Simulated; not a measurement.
**Refining one setting for a (001) slab of KCl (cut from a parent of space group no. 225; 8 atoms in the cell)**

```
CELL_PARAMETERS angstrom
      4.45883     0.00000     0.00000
     -4.45883     4.45883     0.00000
      0.00000     0.00000    23.42570
ATOMIC_POSITIONS crystal
  Cl 0.00000 0.50000 0.43294
  Cl 0.00000 0.00000 0.29882
  Cl 0.00000 0.50000 0.70118
  Cl 0.00000 0.00000 0.56706
  K  0.00000 0.00000 0.43294
  K  0.00000 0.50000 0.29882
  K  0.00000 0.00000 0.70118
  K  0.00000 0.50000 0.56706
```

Level of theory: PBE, PAW files (plane waves).

The starting cell comes from a database of computed structures (which also holds hypothetical and non-ambient phases and stackings), without a prior relaxation at this level. The slab is cut from that crystal, and its faces are unrelaxed. Its lattice was rescaled in the plane by a random factor within 2.5 % of one. Spin polarisation is off, though cut faces can carry moments; a gap of a slab can lie between surface states.

Held fixed: kpoints.mp_grid.grid = 10 10 1; hamiltonian.xc = pbe; hamiltonian.pseudopotentials = {kind: paw} (the program's default PAW files); scf.occupations.method = fermi_dirac; scf.occupations.width = 0.1 eV.

ΔF is the free energy per atom less that of the last row (1e-12 eV).

```csv
scf.convergence.dr2_threshold,ΔF (meV/atom),largest force (eV/Å),gap on the mesh (eV),iterations
0.1 eV,0.74,0.075,5.004,3
0.01 eV,0.00,0.090,4.954,5
0.001 eV,0.00,0.089,4.954,5
0.0001 eV,0.00,0.085,4.955,6
1e-05 eV,0.00,0.085,4.955,6
1e-06 eV,0.00,0.086,4.954,7
1e-08 eV,0.00,0.086,4.954,8
1e-10 eV,0.00,0.086,4.954,10
1e-12 eV,0.00,0.086,4.954,12
```

Energy within 0.5 meV/atom of the last row: from scf.convergence.dr2_threshold = 0.01 eV on; the one before it is off by 0.74 meV/atom.

The gap is read on the k-point mesh of the run and can differ from the gap over the whole zone at this level.

Keys are those of the program.
